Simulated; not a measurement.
A periodic model of molten Si₂₄O₁₂C₁₂N₂₀H₈: The frame is taken from the liquid, at a set temperature of 3100 K (mean kinetic temperature of the stretch 3092 K), run with the CHGNet potential and a short-range wall. O and N atoms were pushed apart under 1.9 Å during the dynamics, to hinder bonds among them. The volume is set by the preparation, not predicted. It is a model cell: composition and starting density were chosen by hand, and all elements were melted together. Levels lie close to the Fermi energy in this frame, and no moments were tried. The stretch lasted under a few ps.

```
CELL_PARAMETERS angstrom
      9.78677     0.00000     0.00000
      0.00000     9.78677     0.00000
      0.00000     0.00000     9.78677
ATOMIC_POSITIONS crystal
  Si 0.42357 0.83707 0.53498
  Si 0.11173 0.50859 0.39777
  Si 0.60584 0.23575 0.44773
  Si 0.82963 0.34783 0.20921
  Si 0.60874 0.48022 0.19368
  Si 0.56213 0.73086 0.95973
  Si 0.53929 0.57291 0.48140
  Si 0.24502 0.80204 0.38649
  Si 0.10558 0.31895 0.60726
  Si 0.06289 0.97461 0.71000
  Si 0.07143 0.60660 0.62343
  Si 0.50982 0.22817 0.04898
  Si 0.16945 0.67468 0.07326
  Si 0.03524 0.05540 0.13644
  Si 0.47922 0.98316 0.95178
  Si 0.63586 0.49139 0.78416
  Si 0.39134 0.39468 0.21315
  Si 0.94174 0.60040 0.02923
  Si 0.71739 0.97826 0.79512
  Si 0.77068 0.00438 0.09868
  Si 0.39752 0.23570 0.41453
  Si 0.91993 0.13249 0.52331
  Si 0.28107 0.11253 0.18958
  Si 0.81230 0.48402 0.45752
  O  0.49961 0.84733 0.03519
  O  0.18153 0.43720 0.70091
  O  0.75023 0.17376 0.38944
  O  0.63945 0.64370 0.84658
  O  0.09084 0.52819 0.09237
  O  0.24507 0.71071 0.22834
  O  0.58299 0.63378 0.15252
  O  0.87040 0.70694 0.16193
  O  0.59104 0.41731 0.90666
  O  0.86943 0.10338 0.18281
  O  0.65654 0.49375 0.61048
  O  0.73171 0.83220 0.21411
  C  0.50487 0.97984 0.64872
  C  0.21133 0.09221 0.97057
  C  0.93299 0.70162 0.28265
  C  0.88555 0.66976 0.41645
  C  0.94795 0.73472 0.88827
  C  0.53341 0.95094 0.78786
  C  0.27847 0.68388 0.90495
  C  0.80271 0.91778 0.62269
  C  0.11821 0.05606 0.31578
  C  0.27653 0.09220 0.56944
  C  0.76372 0.85242 0.32708
  C  0.64695 0.19234 0.62633
  N  0.59809 0.08114 0.04485
  N  0.84749 0.47907 0.97173
  N  0.69850 0.15504 0.74247
  N  0.92161 0.93628 0.64917
  N  0.07095 0.07019 0.43408
  N  0.34816 0.28363 0.08246
  N  0.28140 0.23308 0.54541
  N  0.95982 0.33451 0.47652
  N  0.55370 0.30415 0.21640
  N  0.70854 0.42478 0.34043
  N  0.10852 0.05137 0.88600
  N  0.02622 0.75612 0.80427
  N  0.01759 0.17934 0.67528
  N  0.39429 0.64869 0.89471
  N  0.81231 0.97315 0.93198
  N  0.23147 0.01452 0.64533
  N  0.32593 0.01594 0.01047
  N  0.16770 0.62984 0.48419
  N  0.40472 0.07440 0.32997
  N  0.35260 0.41192 0.39013
  H  0.50374 0.41535 0.64141
  H  0.79587 0.72603 0.43647
  H  0.75872 0.54304 0.98217
  H  0.53818 0.04028 0.57810
  H  0.96640 0.36158 0.25591
  H  0.80531 0.38239 0.97128
  H  0.40548 0.97677 0.27709
  H  0.92571 0.99887 0.88114
```

The numbers are results of PBE, scalar-relativistic without spin-orbit coupling (plane waves to 420 eV, PAW), not measurements. Sampling: the zone centre alone; Fermi-Dirac width 0.1 eV; no spin polarisation. One k-point is coarse where levels lie close to the Fermi energy, as here: forces can move by some tenths of an eV/Å on a denser mesh.

Question: What static pressure (without the ions' kinetic part) does the frame have on this sampling and cutoff?

Answer: 74.6 kbar

Question: Give the DFT forces beside those of the CHGNet potential, and the mean absolute difference of the components.

Answer: 
```
atom     Fx     Fy     Fz  Fx CHGNet  Fy CHGNet  Fz CHGNet
----  -----  -----  -----  ---------  ---------  ---------
Si1    1.89  -0.63   1.22       0.76      -0.78       0.58
Si2   -0.84  -4.06  -5.59      -0.72      -3.90      -3.03
Si3    4.86   0.18   0.05       3.45       0.24       0.16
Si4   -3.10  -1.45   0.05      -0.86      -0.60       1.09
Si5    0.66  -2.35   1.18       1.27      -0.49       0.56
Si6   -0.39  -6.23  -0.81      -0.04      -7.99       0.34
Si7   -2.16   0.51   0.56      -1.30      -0.24       0.64
Si8   -1.70  -2.34  -1.67      -0.70      -2.17      -0.69
Si9    0.00  -1.02   0.94      -0.47      -1.66       0.65
Si10   6.39   5.38   4.48       4.90       4.94       3.44
Si11  -0.39  -1.19   2.38       0.14      -1.75       2.35
Si12   1.51   1.80   2.21       1.17       1.48       1.09
Si13   0.60   2.23   2.76       1.24       0.74       1.14
Si14   1.08  -0.97   0.79       0.47       0.05       0.66
Si15   0.81   2.16  -0.47       0.70       2.63       0.10
Si16  -1.24   1.52  -5.45       0.47       1.00      -5.29
Si17  -0.66   1.59   0.70       0.18       0.77       0.85
Si18   3.13   3.05   1.55       3.09       1.71       3.10
Si19  -2.31   0.48  -2.73      -1.88       1.19      -2.22
Si20  -3.06   0.92  -2.62      -2.69       0.66      -2.19
Si21  -2.78   1.22   0.28      -2.08       0.90      -0.25
Si22   1.34   2.91  -1.48       0.55       3.37      -0.56
Si23  -0.50   1.56  -1.10       0.46       0.41       0.10
Si24   4.46   0.89   2.97       3.26      -0.67       1.14
O25   -0.97   0.88   4.72      -1.12       1.64       3.42
O26   -2.21   0.50  -1.51      -2.33       1.06      -1.61
O27    0.50  -1.02   0.39       1.19      -0.87       0.92
O28    2.51   1.78  -1.34       1.59       3.45      -1.61
O29   -0.76  -0.59  -1.16      -0.89       0.73      -0.84
O30    0.38   0.47  -0.33      -0.21       0.61      -0.33
O31    0.58   1.77  -3.24      -0.76       0.07      -1.99
O32    3.60  -3.75  -2.20       4.63      -4.50      -0.93
O33   -1.58  -5.21   4.93      -2.37      -5.30       4.88
O34    0.56   0.95  -0.59       1.20      -0.26      -0.17
O35    4.45   0.97  -0.48       2.92       1.62      -0.73
O36   -3.59   3.51  -1.23      -3.97       4.25       1.00
C37   -3.63  -6.93   3.19      -3.28      -6.35       4.44
C38   -3.72  -4.13  -1.18      -3.08      -3.29      -3.72
C39    0.34  -2.42   2.08       0.15      -1.30       0.20
C40    0.88  -1.84  -2.08       1.00      -2.65      -1.33
C41   -3.19  -2.66   5.87      -4.13      -2.06       5.10
C42    0.07  -0.10  -2.53       0.06      -0.34      -3.48
C43   -0.37  -0.95  -0.44      -0.59      -0.10       1.51
C44   -5.04  -0.10   0.50      -2.86      -0.71      -0.40
C45   -0.21  -0.56  -2.00      -0.80       0.62       0.02
C46    1.56   7.19  -1.70       2.58       8.51      -3.96
C47   -0.02   1.53   2.06      -0.87       2.33      -0.40
C48    2.88  -1.22   5.13       3.00      -1.01       5.95
N49    1.50  -0.47   0.72       0.89      -0.08       0.63
N50   -2.87  -0.20  -1.64      -3.44      -0.65      -1.48
N51   -1.78   2.15  -4.79      -1.97       2.45      -5.35
N52    1.40  -1.02  -1.73       0.20      -1.41      -2.08
N53   -1.70   0.51  -0.16      -0.74      -0.44      -2.16
N54   -2.69  -1.63  -0.20      -2.13      -1.14       0.55
N55   -1.01  -4.44   0.70      -0.94      -3.50       1.01
N56   -0.22   1.39   1.52       0.35       2.36       1.19
N57    0.19  -0.60  -2.22      -0.42       0.19      -2.01
N58    0.29   0.78  -0.23       0.20       1.34      -0.28
N59    1.90   0.68   1.04       2.67       0.33       2.83
N60    4.65   2.60  -5.89       5.17       1.97      -5.86
N61   -0.88  -2.37  -0.63      -0.97      -1.16      -1.63
N62    0.55   1.15   0.68       1.07       0.23       0.08
N63    4.25   0.23   0.41       4.33       0.22       0.56
N64   -3.61  -6.20   3.50      -3.39      -6.84       4.79
N65   -3.43   2.48   1.12      -3.79       2.02       1.06
N66    3.28   6.04   2.35       2.39       4.71       1.12
N67   -0.81  -0.49  -2.49      -1.31      -0.69      -2.65
N68   -0.59  -0.29  -2.22       0.07      -0.07      -2.03
H69   -1.55   0.14   0.88      -1.28      -0.08       0.69
H70   -1.86   1.28   1.83      -1.36       0.78       1.33
H71    0.47  -1.30  -0.38       0.39      -0.96      -0.33
H72    2.78   4.01  -3.80       2.28       3.60      -3.19
H73    1.40   0.45   0.15       0.31       0.02      -0.26
H74    0.87   0.45   0.24       0.88      -0.07       0.27
H75    1.02   1.06   1.83       0.57       1.30       1.35
H76   -2.17  -0.61   2.32      -2.46      -0.38       2.15
```
(forces in eV/Å)
Mean absolute difference 0.698 eV/Å against an r.m.s. DFT component of 2.43 eV/Å.
